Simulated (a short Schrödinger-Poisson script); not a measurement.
Structure: MOS inversion layer, ZrO2 on p-type In0.53Ga0.47As, at 400 K.

```tsv
layer	material	thickness (nm)	Na (cm⁻³)
1	ZrO2	11.3	-
2	In0.53Ga0.47As	760	2.8e17
```

The device is made up for the run: typed textbook-type constants, with dimensions and the other settings drawn at random. ZrO2: permittivity 25, conduction-band edge (eV) 1.91, gap (eV) 5.7, electron mass (mₑ) 0.3. In0.53Ga0.47As: permittivity 13.9, conduction-band edge (eV) 0, gap (eV) 0.74, Nv at 300 K (cm⁻³) 7.7e18.

Channel valleys (confinement mass, in-plane density-of-states mass, number): Γ 0.041, 0.041, 1. At the gate the conduction-band edge of layer 1 lies 2.17 eV − eVg above the Fermi level of the channel; the field vanishes at the back. Gaps are held at their typed values at every temperature. Mesh 0.03 nm at interfaces.

Solved with a short Schrödinger-Poisson script written for these runs: 1D Poisson equation in equilibrium, electrons classical, Fermi-Dirac, parabolic valleys, classical holes, full ionisation, no traps, pinning or gate leakage.

The same stack at other levels of the model or other numerical settings:

```
run                                                                  sheet density of all electrons at Vg = 1.1 V (cm⁻²)  sheet density of all electrons at Vg = 0.5 V (cm⁻²)  capacitance at Vg = 1.1 V (μF/cm²)  centroid of the channel electrons at Vg = 1.1 V (nm)  rough cost against the base
-------------------------------------------------------------------  ---------------------------------------------------  ---------------------------------------------------  ----------------------------------  ----------------------------------------------------  ---------------------------
base                                                                                                             3.47e12                                              2.59e11                                1.05                                                  3.20                      about 1
electrons treated as classical, Boltzmann                                                                        6.05e12                                              3.84e11                                1.75                                                  0.92                          0.2
electrons treated as quantum, Hartree                                                                            2.73e12                                              5.79e10                               0.942                                                  5.04                            3
electrons treated as quantum, Hartree plus LDA exchange-correlation                                              2.83e12                                              6.44e10                               0.955                                                  4.98                            4
mesh six times as coarse                                                                                         3.44e12                                              2.53e11                                1.04                                                  3.27                          0.3
```

The classical rows ignore confinement, and Boltzmann statistics overrate the density once the band edge passes the Fermi level.

Above a few 1e12 electrons/cm² a light Γ valley is non-parabolic and upper valleys begin to fill, which the model leaves out.
